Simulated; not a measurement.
Cell of (GaP)6/(GaAs)6 zinc blende (001) superlattice on GaP, with its geometry taken from a PBE run:

```yaml
crystal:
  lattice:
    - [3.89389, 0.00000, 0.00000]
    - [0.00000, 3.89389, 0.00000]
    - [0.00000, 0.00000, 34.33630]
  atoms:
    - { symbol: Ga, position: [0.00000, 0.00000, 0.00052] }
    - { symbol: P, position: [0.50000, 0.00000, 0.04061] }
    - { symbol: Ga, position: [0.50000, 0.50000, 0.08074] }
    - { symbol: P, position: [0.00000, 0.50000, 0.12083] }
    - { symbol: Ga, position: [0.00000, 0.00000, 0.16091] }
    - { symbol: P, position: [0.50000, 0.00000, 0.20099] }
    - { symbol: Ga, position: [0.50000, 0.50000, 0.24107] }
    - { symbol: P, position: [0.00000, 0.50000, 0.28116] }
    - { symbol: Ga, position: [0.00000, 0.00000, 0.32124] }
    - { symbol: P, position: [0.50000, 0.00000, 0.36132] }
    - { symbol: Ga, position: [0.50000, 0.50000, 0.40141] }
    - { symbol: P, position: [0.00000, 0.50000, 0.44154] }
    - { symbol: Ga, position: [0.00000, 0.00000, 0.48163] }
    - { symbol: As, position: [0.50000, 0.00000, 0.52487] }
    - { symbol: Ga, position: [0.50000, 0.50000, 0.56806] }
    - { symbol: As, position: [0.00000, 0.50000, 0.61131] }
    - { symbol: Ga, position: [0.00000, 0.00000, 0.65456] }
    - { symbol: As, position: [0.50000, 0.00000, 0.69782] }
    - { symbol: Ga, position: [0.50000, 0.50000, 0.74107] }
    - { symbol: As, position: [0.00000, 0.50000, 0.78433] }
    - { symbol: Ga, position: [0.00000, 0.00000, 0.82758] }
    - { symbol: As, position: [0.50000, 0.00000, 0.87084] }
    - { symbol: Ga, position: [0.50000, 0.50000, 0.91409] }
    - { symbol: As, position: [0.00000, 0.50000, 0.95727] }
```

Level of theory: r2SCAN (plane waves to 500 eV, PAW). Spin–orbit coupling is left out. Its k-point mesh 8×8×1, Fermi–Dirac width 0.01 eV.

### Question
Give the plane-averaged electrostatic potential energy of an electron along the normal (the smooth PAW potential, whose wells and peaks at the atomic planes depend on the PAW set and aren't those of the true potential, which attracts electrons at every nucleus), about its mean over the cell.

### Answer
(z (Å), V (eV)): (0.000, 0.04); (0.268, 0.07); (0.537, 0.15); (0.805, -0.55); (1.207, -3.01); (1.475, -3.34); (1.744, -2.07); (2.012, -0.42); (2.280, 0.16); (2.548, 0.04); (2.817, -0.01); (3.219, 0.15); (3.487, -0.25); (3.756, -1.77); (4.024, -3.23); (4.292, -3.18); (4.560, -1.65); (4.829, -0.18); (5.231, 0.07); (5.499, -0.02); (5.767, 0.05); (6.036, 0.15); (6.304, -0.52); (6.572, -2.21); (6.840, -3.38); (7.243, -2.13); (7.511, -0.46); (7.779, 0.15); (8.048, 0.04); (8.316, -0.02); (8.584, 0.08); (8.852, 0.10); (9.255, -1.73); (9.523, -3.22); (9.791, -3.20); (10.059, -1.69); (10.328, -0.20); (10.596, 0.14); (10.864, 0.01); (11.267, 0.04); (11.535, 0.15); (11.803, -0.49); (12.071, -2.17); (12.340, -3.37); (12.608, -2.95); (12.876, -1.25); (13.278, 0.15); (13.547, 0.05); (13.815, -0.01); (14.083, 0.08); (14.351, 0.12); (14.620, -0.81); (14.888, -2.56); (15.290, -3.22); (15.559, -1.74); (15.827, -0.22); (16.095, 0.16); (16.363, 0.04); (16.632, 0.07); (16.900, 0.32); (17.302, 0.44); (17.571, 1.18); (17.839, 2.22); (18.107, 2.45); (18.375, 1.57); (18.644, 0.62); (18.912, 0.41); (19.314, 0.16); (19.582, 0.10); (19.851, 0.31); (20.119, 0.41); (20.387, 0.68); (20.655, 1.65); (20.924, 2.48); (21.326, 1.65); (21.594, 0.67); (21.863, 0.42); (22.131, 0.32); (22.399, 0.10); (22.667, 0.16); (22.936, 0.42); (23.338, 0.63); (23.606, 1.57); (23.874, 2.45); (24.143, 2.22); (24.411, 1.19); (24.679, 0.45); (24.947, 0.43); (25.350, 0.11); (25.618, 0.15); (25.886, 0.41); (26.155, 0.41); (26.423, 0.97); (26.691, 2.03); (26.959, 2.51); (27.362, 1.26); (27.630, 0.48); (27.898, 0.44); (28.166, 0.21); (28.435, 0.09); (28.703, 0.25); (28.971, 0.43); (29.374, 0.91); (29.642, 1.95); (29.910, 2.52); (30.178, 1.88); (30.447, 0.85); (30.715, 0.40); (30.983, 0.37); (31.386, 0.08); (31.654, 0.22); (31.922, 0.42); (32.190, 0.49); (32.459, 1.34); (32.727, 2.33); (32.995, 2.37); (33.397, 0.90); (33.666, 0.40); (33.934, 0.38); (34.202, 0.10)
